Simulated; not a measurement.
Take GaN in the wurtzite structure (space group P6_3mc, No. 186; a = 3.183 Å, c = 5.185 Å) as the base.

The change: hydrostatic tension (pressure −2 GPa).

Levels (PAW): PBEsol (420 eV, no SOC); HSE06 (420 eV, no spin-orbit coupling).

The geometry is relaxed with PBEsol.

| Property | Result |
|---|---|
| PBEsol lowest conduction level above the VBM at special points | Γ 1.80 eV; A 4.14 eV; L 4.26 eV |

With HSE06 at the same geometry, the lowest conduction level above the VBM at special points becomes Γ 3.11 eV; A 5.60 eV; L 5.64 eV (PBEsol: Γ 1.80 eV; A 4.14 eV; L 4.26 eV).

Single points use the geometry relaxed with PBEsol. The levels and masses belong to the bands next to the band gap. Load acts through the strain it causes; cell and atoms are relaxed under it. No phonon test of stability was made.
